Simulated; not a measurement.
Starting geometry of a relaxation of a model of amorphous Si$_{24}$O$_{47}$, as a machine-learned potential (CHGNet) left it. It is a model cell: composition and starting density were chosen by hand, and all elements were melted together. Formal charges leave 2 electrons over.

```
O47Si24
1.0
   10.24510     0.00000     0.00000
    0.00000    10.24510     0.00000
    0.00000     0.00000    10.24510
Si O
24 47
Direct
  0.81306   0.03988   0.18093
  0.23899   0.34561   0.18410
  0.33195   0.91358   0.00398
  0.64387   0.50692   0.54467
  0.27497   0.53167   0.40077
  0.82181   0.10644   0.47457
  0.65963   0.73017   0.38481
  0.44469   0.38341   0.95011
  0.38864   0.41751   0.66016
  0.22581   0.90397   0.73028
  0.95681   0.25598   0.66710
  0.76376   0.04388   0.73117
  0.58364   0.10350   0.97003
  0.24791   0.16508   0.61960
  0.76774   0.47327   0.29438
  0.88614   0.84007   0.53272
  0.94196   0.81041   0.81843
  0.85447   0.52047   0.76306
  0.03615   0.53931   0.24566
  0.40831   0.77909   0.26155
  0.23555   0.94929   0.43057
  0.68864   0.52570   0.01928
  0.11864   0.05492   0.17692
  0.86230   0.75783   0.10184
  0.18169   0.19893   0.20047
  0.93645   0.65571   0.78523
  0.82539   0.88869   0.72992
  0.45573   0.01527   0.00408
  0.88357   0.14622   0.76200
  0.22882   0.86256   0.57116
  0.76375   0.63262   0.31425
  0.93240   0.99180   0.50186
  0.69921   0.09269   0.08140
  0.29960   0.39192   0.32577
  0.97814   0.66638   0.16570
  0.07410   0.87753   0.76949
  0.81265   0.87939   0.19258
  0.96355   0.07855   0.14093
  0.77621   0.10447   0.32341
  0.26804   0.05718   0.73424
  0.54504   0.43600   0.64243
  0.94993   0.39941   0.73222
  0.56674   0.78541   0.27029
  0.34633   0.35137   0.06905
  0.73638   0.67484   0.04902
  0.30893   0.51483   0.55780
  0.54013   0.25402   0.93732
  0.53508   0.51160   0.98330
  0.57866   0.64213   0.49108
  0.36547   0.89842   0.35658
  0.70691   0.07649   0.58537
  0.11038   0.23350   0.65155
  0.88863   0.24406   0.52222
  0.92258   0.83228   0.97258
  0.77303   0.47861   0.89251
  0.25027   0.09960   0.47627
  0.12203   0.57758   0.37646
  0.12586   0.45314   0.14585
  0.12770   0.96015   0.30877
  0.36292   0.79728   0.10990
  0.36199   0.42492   0.81827
  0.36516   0.26778   0.61798
  0.73883   0.83962   0.46711
  0.76965   0.54767   0.63215
  0.71214   0.43557   0.14985
  0.68447   0.41550   0.41812
  0.92191   0.43976   0.29729
  0.64900   0.04356   0.83694
  0.19785   0.98701   0.05423
  0.35998   0.64108   0.32283
  0.31048   0.84749   0.85673
```

Computed with PBE, scalar-relativistic without spin-orbit coupling (plane waves to 420 eV, PAW). Sampling: the zone centre alone; Fermi-Dirac width 0.02 eV; no spin polarisation. The cell is held.

Neighbours within Si-Si 2.60 Å, Si-O 1.90 Å, O-O 1.58 Å count as bonded. Two cations that share two anions don't count as bonded, nor two that share one unless they lie closer than Si-Si 2.38 Å.

Question: What does the relaxation do?

Answer: The energy falls by 5 meV/atom in 9 steps, and the largest force component goes from 1.79 to 0.009 eV/Å. The run converged. Stress components of up to 2.1 GPa stay. Mean coordination at one set of cut-offs (metal atoms count anions alone where O, N, F or Cl are present): Si 3.92 to 3.92, O 2.00 to 2.00. A later run seeded with moments lost them.

Question: Which 6 atoms move most, and how (Å, apart from the cell's own change and a common shift)?

Answer: 
| atom | dx | dy | dz |
|---|---|---|---|
| Si16 | 0.24 | -0.09 | -0.37 |
| O27 | -0.04 | 0.01 | 0.19 |
| O63 | 0.12 | 0.00 | -0.09 |
| O54 | 0.12 | -0.05 | 0.05 |
| O68 | -0.03 | 0.12 | -0.03 |
| O52 | 0.00 | 0.10 | -0.05 |
